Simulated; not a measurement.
Start of a relaxation of Ge/AlAs (001) superlattice on Ge, mixed-anion interfaces in a 2x1 pattern:

```xyz
48
Lattice="8.1553 0.0000 0.0000 0.0000 4.0777 0.0000 0.0000 0.0000 34.3511" Properties=species:S:1:pos:R:3 pbc="T T T"
As     2.0388     0.0000    34.3511
Ge     6.1165     0.0000     0.0000
Ge     2.0388     2.0388     1.4377
Ge     6.1165     2.0388     1.4377
Ge     0.0000     2.0388     2.8753
Ge     4.0777     2.0388     2.8753
Ge     0.0000     0.0000     4.3130
Ge     4.0777     0.0000     4.3130
Ge     2.0388     0.0000     5.7507
Ge     6.1165     0.0000     5.7507
Ge     2.0388     2.0388     7.1883
Ge     6.1165     2.0388     7.1883
Ge     0.0000     2.0388     8.6260
Ge     4.0777     2.0388     8.6260
Ge     0.0000     0.0000    10.0636
Ge     4.0777     0.0000    10.0636
Ge     2.0388     0.0000    11.5013
Ge     6.1165     0.0000    11.5013
Ge     2.0388     2.0388    12.9390
Ge     6.1165     2.0388    12.9390
Ge     0.0000     2.0388    14.3766
Ge     4.0777     2.0388    14.3766
Ge     0.0000     0.0000    15.8143
Ge     4.0777     0.0000    15.8143
As     2.0388     0.0000    17.2520
Ge     6.1165     0.0000    17.2520
Al     2.0388     2.0388    18.6769
Al     6.1165     2.0388    18.6769
As     0.0000     2.0388    20.1018
As     4.0777     2.0388    20.1018
Al     0.0000     0.0000    21.5267
Al     4.0777     0.0000    21.5267
As     2.0388     0.0000    22.9517
As     6.1165     0.0000    22.9517
Al     2.0388     2.0388    24.3766
Al     6.1165     2.0388    24.3766
As     0.0000     2.0388    25.8015
As     4.0777     2.0388    25.8015
Al     0.0000     0.0000    27.2265
Al     4.0777     0.0000    27.2265
As     2.0388     0.0000    28.6514
As     6.1165     0.0000    28.6514
Al     2.0388     2.0388    30.0763
Al     6.1165     2.0388    30.0763
As     0.0000     2.0388    31.5013
As     4.0777     2.0388    31.5013
Al     0.0000     0.0000    32.9262
Al     4.0777     0.0000    32.9262
```

Level of theory: PBE (plane waves to 420 eV, PAW). No spin–orbit coupling. Its k-point mesh 4×8×1, Fermi–Dirac width 0.01 eV.

Held fixed: cell quantities a, b, angles; free forces relaxed under 0.025 eV/Å.

Problem. What does it relax into, and how much energy is released?

Solution. The energy falls by 0.116 eV, and the end has space group Pmm2, which the start had and the run cannot lower.

```xyz
48
Lattice="8.1553 0.0000 0.0000 0.0000 4.0777 0.0000 0.0000 0.0000 34.3809" Properties=species:S:1:pos:R:3 pbc="T T T"
As     2.0388     0.0000    34.3531
Ge     6.1165     0.0000    -0.0018
Ge     2.0388     2.0388     1.4868
Ge     6.1165     2.0388     1.4030
Ge    -0.0415     2.0388     2.8784
Ge     4.1191     2.0388     2.8784
Ge     0.0219     0.0000     4.3127
Ge     4.0558     0.0000     4.3127
Ge     2.0388     0.0000     5.7740
Ge     6.1165     0.0000     5.7314
Ge     2.0388     2.0388     7.2086
Ge     6.1165     2.0388     7.1724
Ge    -0.0123     2.0388     8.6288
Ge     4.0900     2.0388     8.6288
Ge    -0.0131     0.0000    10.0679
Ge     4.0907     0.0000    10.0679
Ge     2.0388     0.0000    11.4824
Ge     6.1165     0.0000    11.5279
Ge     2.0388     2.0388    12.9152
Ge     6.1165     2.0388    12.9773
Ge     0.0318     2.0388    14.3812
Ge     4.0458     2.0388    14.3812
Ge    -0.0535     0.0000    15.8176
Ge     4.1312     0.0000    15.8176
As     2.0388     0.0000    17.2472
Ge     6.1165     0.0000    17.3280
Al     2.0388     2.0388    18.7143
Al     6.1165     2.0388    18.7012
As     0.0062     2.0388    20.1309
As     4.0715     2.0388    20.1309
Al     0.0196     0.0000    21.5586
Al     4.0581     0.0000    21.5586
As     2.0388     0.0000    23.0013
As     6.1165     0.0000    22.9583
Al     2.0388     2.0388    24.4220
Al     6.1165     2.0388    24.3886
As    -0.0117     2.0388    25.8262
As     4.0893     2.0388    25.8262
Al    -0.0113     0.0000    27.2511
Al     4.0889     0.0000    27.2511
As     2.0388     0.0000    28.6515
As     6.1165     0.0000    28.6933
Al     2.0388     2.0388    30.0710
Al     6.1165     2.0388    30.1238
As     0.0280     2.0388    31.5202
As     4.0497     2.0388    31.5202
Al    -0.0310     0.0000    32.9489
Al     4.1087     0.0000    32.9489
```
